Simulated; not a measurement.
**N on the O site in rutile SnO2**

Computed with PBE, PAW (plane waves to 420 eV). Cell: 72 sites, 2×2×3; final energies on a 2×2×2 shifted mesh. Site at the start: the O site. Energies of charged states are corrected for periodic images (point charge plus alignment at distant sites). Dielectric constants: PBE linear response of the host. Host gap at this level: 0.68 eV. Finite-size and sampling errors can reach tenths of an eV here. PBE underestimates the host's gap, which shifts levels and can delocalise carriers. Each state is the lowest found from its start.

```
charge                 moment (μB)  largest move off a lattice site (Å)  image correction with alignment (eV)  above the lowest spin state (eV)
------  --------------------------  -----------------------------------  ------------------------------------  --------------------------------
+1*     0 in all, 0.68 on one atom                                 0.05                                     –                              0.00
+1*             not spin-polarised                                 0.05                                     –                              0.30
0                              1.0                                 0.05                                  0.00                              0.00
−1†             not spin-polarised                                 0.06                                  0.13                              0.00
```

* At this level the carrier isn't localised at the defect: at charge +1 holes occupy the valence band. Such a state is shallow or no state of the defect, and this cell gives it no level.

† Not settled in this cell, so no level is given: charge −1: level within 0.1 eV of a band edge or past it.

Starting moments that weren't kept: charge +1 began with 2 μB and ended with 0.0.

Flagged in the runs: a host whose relaxation on this sampling wasn't shown to rest, a strain field that reaches the edge of the cell.

All states together cost very roughly 2.1 core-hours.
